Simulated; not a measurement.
Total g(r) from a molecular-dynamics run [in the run: one k-point, which a denser mesh shifts by 0.0 GPa in pressure and 0.02 eV/Å in forces]. Level of theory: PBE (plane waves, PAW).

```tsv
r (Å)	g(r)
1.02	0.00
1.14	0.00
1.26	0.00
1.38	0.00
1.50	0.00
1.62	0.00
1.74	0.00
1.86	0.00
1.98	0.00
2.10	0.00
2.22	1.42
2.34	5.51
2.46	1.81
2.58	0.81
2.70	4.10
2.82	0.87
2.94	0.01
3.06	0.00
3.18	0.00
3.30	0.00
3.42	0.10
3.54	0.86
3.66	0.71
3.78	1.10
3.90	1.41
4.02	0.68
4.14	1.57
4.26	1.60
```

Task: Which system gave this curve?
A. GaN (wurtzite), crystal, 285 K
B. AlN (zinc blende; a metastable form), crystal, 1863 K
C. CoSi (B20 type), crystal, 292 K, 9.7 GPa
D. GaSi15, liquid, 2072 K

Result: C, CoSi (B20 type), crystal, 292 K, 9.7 GPa
